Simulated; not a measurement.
Starting structure for Li on the 1x1 (110) surface of rutile TiO2 (cut with top plane O), one in a 1x1 cell, started at the site 'over O at depth 1.2 Å'.

Host crystal: rutile TiO2, with a band gap (PBE, scalar-relativistic without spin-orbit coupling).

```xyz
25
Lattice="2.9638 0.0000 0.0000 0.0000 6.5669 0.0000 0.0000 0.0000 31.5000" Properties=species:S:1:pos:R:3 pbc="T T T"
O      0.0000     0.0000     9.4086
O      1.4819     4.5210    10.6043
O      1.4819     2.0459    10.6043
Ti     0.0000     3.2834    10.9718
Ti     1.4819     0.0000    10.4724
O      0.0000     0.0000    11.9874
O      0.0000     3.2834    12.7686
O      1.4819     1.2866    14.0409
O      1.4819     5.2803    14.0409
Ti     0.0000     0.0000    13.8008
Ti     1.4819     3.2834    14.2264
O      0.0000     3.2834    15.3565
O      0.0000     0.0000    16.1435
O      1.4819     4.5700    17.4591
O      1.4819     1.9969    17.4591
Ti     0.0000     3.2834    17.6992
Ti     1.4819     0.0000    17.2736
O      0.0000     0.0000    18.7314
O      0.0000     3.2834    19.5126
O      1.4819     1.2376    20.8957
O      1.4819     5.3293    20.8957
Ti     0.0000     0.0000    20.5282
Ti     1.4819     3.2834    21.0276
O      0.0000     3.2834    22.0913
Li     1.4819     1.2376    23.1713
```

Method: PBE (plane waves to 420 eV, PAW).

Model: 25-atom slab, 12.7 Å thick at the start under the adsorbate, 8x3x1 mesh, Fermi-Dirac 0.01 eV, dipole correction, 12 atoms held, the rest relaxed; symmetry of the start imposed; spin-polarised, no spin-orbit, no U, no dispersion correction. Held atoms (counted from 1): 1, 2, 3, 4, 5, 6, 7, 8, 9, 10, 11, 12.

Task: Which atoms move most when this structure relaxes, how far, and what energy is gained?

Result: the energy falls by 1.06 eV. The run ends with a moment of 0.8 μB a cell, a value that depends on the mesh. At the end it is bonded to 3 O + Ti. In PBE it is, or lies within 0.03 eV of, the lowest of the starts that converged. Moves over a fifth of the largest (Å, atoms counted from 1):

```json
[
 {"atom": "Li25", "Δx": "0.00", "Δy": "0.81", "Δz": "-0.35"},
 {"atom": "O20", "Δx": "0.00", "Δy": "-0.09", "Δz": "0.20"},
 {"atom": "O24", "Δx": "0.00", "Δy": "-0.20", "Δz": "0.07"},
 {"atom": "Ti23", "Δx": "0.00", "Δy": "0.06", "Δz": "-0.19"}
]
```

Path of the relaxation:

```json
[
 {"step": "1", "E − E_final (eV)": "1.056", "largest force component (eV/Å)": "2.074"},
 {"step": "2", "E − E_final (eV)": "0.676", "largest force component (eV/Å)": "1.458"},
 {"step": "4", "E − E_final (eV)": "0.127", "largest force component (eV/Å)": "0.514"},
 {"step": "5", "E − E_final (eV)": "0.039", "largest force component (eV/Å)": "0.486"},
 {"step": "6", "E − E_final (eV)": "0.012", "largest force component (eV/Å)": "0.346"},
 {"step": "7", "E − E_final (eV)": "0.003", "largest force component (eV/Å)": "0.114"},
 {"step": "9", "E − E_final (eV)": "0.000", "largest force component (eV/Å)": "0.031"},
 {"step": "10", "E − E_final (eV)": "0.000", "largest force component (eV/Å)": "0.003"}
]
```
